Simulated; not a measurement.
We consider cubic perovskite BaZrO3, described by rVV10 (plane waves, PAW).

Settings: plane-wave cutoff 520 eV, 8×8×8 k mesh, Fermi–Dirac smearing 0.01 eV, scalar-relativistic PAW data made under PBE.

Response to compression and expansion:

```csv
V (Å³/atom),P (GPa),direct gap at Γ (eV),smallest gap on the k mesh (eV)
14.315,10.85,3.491,3.334
14.620,6.84,3.468,3.284
14.925,3.24,3.441,3.233
15.229,0.00,3.411,3.182
15.534,-2.90,3.378,3.131
15.838,-5.51,3.344,3.081
16.143,-7.85,3.308,3.030
```

The fundamental gap (3.18 eV at the equilibrium volume, with added k points) lies elsewhere than Γ–Γ.

Measured, for comparison: band gap 5.3 eV (temperature not stated, not corrected to a static lattice, first of three measured values (5.3, 4.86, 4.8); as tabulated in Lindman et al. (2015), arXiv:1503.06612).

Spin–orbit coupling is not included.
